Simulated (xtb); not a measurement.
xtb 6.7.1, GFN2-xTB: Sr(acac)(hfac)(dme), 45 atoms. The geometry is a generated start, not checked to be a minimum at this level.

- run flags = --grad
- method = GFN2-xTB
- --acc = 1 (default)
- --etemp (K) = 300 (default)
- basis functions = 132
- valence electrons = 154

One run each on 1 thread. Values of broydamp tried: 0.02, 0.05, 0.1, 0.2, 0.4 (default), 0.6, 0.8, 1.

Question: Predict the course of the SCC iterations along this series.

Answer: Fewest SCC iterations, within one of each other: 0.2 with 17, 0.4 (default) with 16, 0.6 with 17. The count rises to 29 at 0.02. All converge to one solution.

```
broydamp       SCC iterations            end
-------------  --------------  -------------
0.02                       29  same solution
0.05                       25  same solution
0.1                        21  same solution
0.2                        17  same solution
0.4 (default)              16  same solution
0.6                        17  same solution
0.8                        20  same solution
1                          22  same solution
```
